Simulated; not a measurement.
Consider a (001) superlattice of 6 layers of MgSe and 10 of LiBr (both in the rock salt type), in-plane lattice that of MgSe; the cell holds Mg6Se6Li10Br10. Offsets are the edge of LiBr less that of MgSe.

Levels used, each named beside its values: PBE (plane waves to 420 eV, PAW); HSE06 (plane waves to 420 eV, PAW). Geometries and values that name no level are of the first. Spin–orbit coupling is left out; PBE gaps are too small against experiment. Its k-point mesh 6×6×1, Fermi–Dirac width 0.01 eV. HSE06 ran on meshes of its own (5×5×4); its edges and gaps are taken over the mesh and over extra points off it, mostly where PBE has its edges.

Predict its period, gap and band alignment.

The period comes out as 44.19 Å and the in-plane lattice vector comes out as 3.895 Å. The PBE gap of the superlattice over the mesh and listed points off it is 2.06 eV and the valence offset, LiBr less MgSe (PBE) is -1.58 eV. The conduction offset, LiBr less MgSe (PBE) is +1.57 eV. The alignment (PBE) is type I (straddling), the valence offset, LiBr less MgSe (HSE06 edges on the PBE line-up) is -1.84 eV and the conduction offset, LiBr less MgSe (HSE06 edges on the PBE line-up) is +1.67 eV. The alignment (HSE06 edges on the PBE line-up) comes out as type I (straddling).
